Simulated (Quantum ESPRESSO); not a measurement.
**A self-consistent single point of TaNO (P2_1/c, 12 atoms in the cell) with Quantum ESPRESSO**

Method of the run: PBEsol, PseudoDojo standard norm-conserving (PBESOL) pseudopotentials (plane waves; Quantum ESPRESSO 7.5).

Input:

```fortran
&control
   calculation = 'scf',
   prefix = 'TaNO',
   outdir = './tmp',
   pseudo_dir = './',
   verbosity = 'high',
   tprnfor = .true.,
   tstress = .true.,
/
&system
   ibrav = 0,
   nat = 12,
   ntyp = 3,
   ecutwfc = 85,
   occupations = 'smearing',
   smearing = 'fermi-dirac',
   degauss = 0.0036749,
/
&electrons
   conv_thr = 1.0e-11,
/
ATOMIC_SPECIES
Ta   180.9479  Ta.upf
N     14.0070  N.upf
O     15.9990  O.upf
ATOMIC_POSITIONS crystal
Ta    0.292990000    0.455190000    0.715870000
Ta    0.707010000    0.544810000    0.284130000
Ta    0.707010000    0.955190000    0.784130000
Ta    0.292990000    0.044810000    0.215870000
N     0.444030000    0.743970000    0.979350000
N     0.555970000    0.256030000    0.020650000
N     0.555970000    0.243970000    0.520650000
N     0.444030000    0.756030000    0.479350000
O     0.062490000    0.325750000    0.347120000
O     0.937510000    0.674250000    0.652880000
O     0.937510000    0.825750000    0.152880000
O     0.062490000    0.174250000    0.847120000
K_POINTS automatic
3 3 3  1 1 1
CELL_PARAMETERS angstrom
   4.979140000     0.000000000     0.000000000
   0.000000000     5.041210000     0.000000000
  -0.862691000     0.000000000     5.123153000
```

The program printed (abridged):

```
     Message from routine setup:
     using ibrav=0 with symmetry is DISCOURAGED, use correct ibrav instead
     G-vector sticks info
     --------------------
     sticks:   dense  smooth     PW     G-vecs:    dense   smooth      PW
     Sum        2425    2425    681                91837    91837   13921

     bravais-lattice index     =            0
     lattice parameter (alat)  =       9.4092  a.u.
     unit-cell volume          =     867.8068 (a.u.)^3
     number of atoms/cell      =           12
     number of atomic types    =            3
     number of electrons       =        96.00
     number of Kohn-Sham states=           58
     kinetic-energy cutoff     =      85.0000  Ry
     charge density cutoff     =     340.0000  Ry
     scf convergence threshold =      1.0E-11
     mixing beta               =       0.7000
     number of iterations used =            8  plain     mixing
     Exchange-correlation= PBESOL
                           (   1   4  10   8   0   0   0)

     crystal axes: (cart. coord. in units of alat)
               a(1) = (   1.000000   0.000000   0.000000 )
               a(2) = (   0.000000   1.012466   0.000000 )
               a(3) = (  -0.173261   0.000000   1.028923 )

     reciprocal axes: (cart. coord. in units 2 pi/alat)
               b(1) = (  1.000000 -0.000000  0.168391 )
               b(2) = (  0.000000  0.987687 -0.000000 )
               b(3) = (  0.000000  0.000000  0.971890 )

     ./Ta.upf
     Pseudo is Norm-conserving + core correction, Zval = 13.0
     Using radial grid of 1432 points,  8 beta functions with:

     ./N.upf
     Pseudo is Norm-conserving + core correction, Zval =  5.0
     Using radial grid of 1058 points,  4 beta functions with:

     ./O.upf
     Pseudo is Norm-conserving + core correction, Zval =  6.0
     Using radial grid of  936 points,  5 beta functions with:

     atomic species   valence    mass     pseudopotential
   [... lines left out ...]
        11        O      tau(  11) = (  0.9375100  0.8257500  0.1528800  )
        12        O      tau(  12) = (  0.0624900  0.1742500  0.8471200  )

     number of k points=    10  Fermi-Dirac smearing, width (Ry)=  0.0037
                       cart. coord. in units 2pi/alat
        k(    1) = (   0.1666667   0.1646146   0.1900467), wk =   0.2962963
        k(    2) = (   0.1666667   0.1646146  -0.4578798), wk =   0.2962963
        k(    3) = (   0.1666667   0.1646146  -0.1339165), wk =   0.2962963
        k(    4) = (   0.1666667  -0.4938437   0.1900467), wk =   0.1481481
        k(    5) = (   0.1666667  -0.4938437  -0.4578798), wk =   0.1481481
        k(    6) = (   0.1666667  -0.4938437  -0.1339165), wk =   0.1481481
        k(    7) = (  -0.5000000   0.1646146   0.0777863), wk =   0.2962963
        k(    8) = (  -0.5000000   0.1646146  -0.5701402), wk =   0.1481481
        k(    9) = (  -0.5000000  -0.4938437   0.0777863), wk =   0.1481481
        k(   10) = (  -0.5000000  -0.4938437  -0.5701402), wk =   0.0740741

     Dense  grid:    91837 G-vectors     FFT dimensions: (  60,  60,  60)

     Initial potential from superposition of free atoms

     starting charge      95.9966, renormalised to      96.0000
     Self-consistent Calculation

     iteration #  1     ecut=    85.00 Ry     beta= 0.70
     Davidson diagonalization with overlap

---- Real-time Memory Report at c_bands before calling an iterative solver
           240 MiB given to the printing process from OS
           198 MiB allocation reported by mallinfo(arena+hblkhd)
------------------
     ethr =  1.00E-02,  avg # of iterations =  2.0

     total energy              =    -733.85566381 Ry
     estimated scf accuracy    <       4.98615677 Ry

     iteration #  2     ecut=    85.00 Ry     beta= 0.70
     Davidson diagonalization with overlap

---- Real-time Memory Report at c_bands before calling an iterative solver
           271 MiB given to the printing process from OS
           233 MiB allocation reported by mallinfo(arena+hblkhd)
------------------
     ethr =  5.19E-03,  avg # of iterations =  4.7

     total energy              =    -733.62643160 Ry
     estimated scf accuracy    <      13.72290398 Ry

     iteration #  3     ecut=    85.00 Ry     beta= 0.70
   [... lines left out ...]
------------------
     ethr =  5.19E-03,  avg # of iterations =  2.8

     total energy              =    -736.31381969 Ry
     estimated scf accuracy    <       0.07981263 Ry

   [... 14 blocks of this kind left out ...]

     iteration # 18     ecut=    85.00 Ry     beta= 0.70
     Davidson diagonalization with overlap

---- Real-time Memory Report at c_bands before calling an iterative solver
           298 MiB given to the printing process from OS
           269 MiB allocation reported by mallinfo(arena+hblkhd)
------------------
     ethr =  2.59E-13,  avg # of iterations =  1.8

     total energy              =    -736.38634668 Ry
     estimated scf accuracy    <          6.8E-11 Ry

     iteration # 19     ecut=    85.00 Ry     beta= 0.70
     Davidson diagonalization with overlap

---- Real-time Memory Report at c_bands before calling an iterative solver
           298 MiB given to the printing process from OS
           269 MiB allocation reported by mallinfo(arena+hblkhd)
------------------
     ethr =  1.00E-13,  avg # of iterations =  3.1
     End of self-consistent calculation

          k = 0.1667 0.1646 0.1900 ( 11489 PWs)   bands (ev):

   -54.7156 -54.7022 -54.6996 -54.6967 -21.4254 -21.3974 -21.3911 -21.3110
   -21.2806 -21.2280 -21.1790 -21.1630 -21.1427 -21.1318 -21.0892 -21.0624
    -4.9964  -4.2850  -4.1151  -4.0205  -0.8793   0.1567   0.2543   0.5231
     6.7186   6.9175   7.1765   7.4981   7.7891   8.1206   8.3829   8.6126
     8.9309   9.0182   9.3962   9.5630  10.0739  10.7032  10.9478  11.0749
    11.2418  11.4333  11.6540  11.8723  12.2834  12.4233  12.7479  12.9338
    15.5424  15.8973  16.0068  16.6633  17.2939  17.4907  17.6566  17.9222
    18.4288  18.7565

     occupation numbers
     1.0000   1.0000   1.0000   1.0000   1.0000   1.0000   1.0000   1.0000
     1.0000   1.0000   1.0000   1.0000   1.0000   1.0000   1.0000   1.0000
     1.0000   1.0000   1.0000   1.0000   1.0000   1.0000   1.0000   1.0000
     1.0000   1.0000   1.0000   1.0000   1.0000   1.0000   1.0000   1.0000
     1.0000   1.0000   1.0000   1.0000   1.0000   1.0000   1.0000   1.0000
     1.0000   1.0000   1.0000   1.0000   1.0000   1.0000   1.0000   1.0000
     0.0000   0.0000   0.0000   0.0000   0.0000   0.0000   0.0000   0.0000
     0.0000   0.0000

          k = 0.1667 0.1646-0.4579 ( 11477 PWs)   bands (ev):

   -54.7098 -54.7074 -54.6996 -54.6972 -21.4134 -21.3978 -21.3811 -21.3325
   -21.2674 -21.2505 -21.1963 -21.1605 -21.1260 -21.1167 -21.0864 -21.0760
    -4.6487  -4.6092  -4.0725  -4.0542  -0.5400  -0.3813   0.3455   0.4086
     7.1776   7.2756   7.5620   7.6128   7.6846   8.1584   8.3125   8.8365
     8.8716   9.2792   9.6255   9.7577   9.9848  10.2258  10.4415  10.5946
    10.9546  11.1865  11.4200  11.6173  11.8362  12.4089  12.7747  12.8467
    15.7789  15.9553  16.4099  16.6462  17.2287  17.3634  17.6678  18.0698
    18.6299  18.8935

     occupation numbers
     1.0000   1.0000   1.0000   1.0000   1.0000   1.0000   1.0000   1.0000
     1.0000   1.0000   1.0000   1.0000   1.0000   1.0000   1.0000   1.0000
     1.0000   1.0000   1.0000   1.0000   1.0000   1.0000   1.0000   1.0000
     1.0000   1.0000   1.0000   1.0000   1.0000   1.0000   1.0000   1.0000
   [... lines left out ...]
     the Fermi energy is    14.1474 ev
!    total energy              =    -736.38634668 Ry
   [... lines left out ...]

     convergence has been achieved in  19 iterations

     Forces acting on atoms (cartesian axes, Ry/au):

     atom    1 type  1   force =     0.00228093   -0.00268599    0.00033541
     atom    2 type  1   force =    -0.00228093    0.00268599   -0.00033541
     atom    3 type  1   force =    -0.00228093   -0.00268599   -0.00033541
     atom    4 type  1   force =     0.00228093    0.00268599    0.00033541
     atom    5 type  2   force =     0.00052456   -0.00038741    0.00009427
     atom    6 type  2   force =    -0.00052456    0.00038741   -0.00009427
     atom    7 type  2   force =    -0.00052456   -0.00038741   -0.00009427
     atom    8 type  2   force =     0.00052456    0.00038741    0.00009427
     atom    9 type  3   force =    -0.00023323    0.00021980    0.00059641
     atom   10 type  3   force =     0.00023323   -0.00021980   -0.00059641
     atom   11 type  3   force =     0.00023323    0.00021980   -0.00059641
     atom   12 type  3   force =    -0.00023323   -0.00021980    0.00059641

     Total force =     0.007327     Total SCF correction =     0.000002

          total   stress  (Ry/bohr**3)                   (kbar)     P=      -51.82
  -0.00036155   0.00000000  -0.00003281          -53.19        0.00       -4.83
   0.00000000  -0.00034550   0.00000000            0.00      -50.82        0.00
  -0.00003281   0.00000000  -0.00034981           -4.83        0.00      -51.46

   JOB DONE.
```

The run converged in 19 iterations.

The starting cell comes from a database of computed structures (which also holds hypothetical and non-ambient phases and stackings), without a prior relaxation at this level. With a pressure of about -5 GPa the cell is away from its equilibrium volume at this level.

Cost on one core of a shared machine: roughly 3 min.
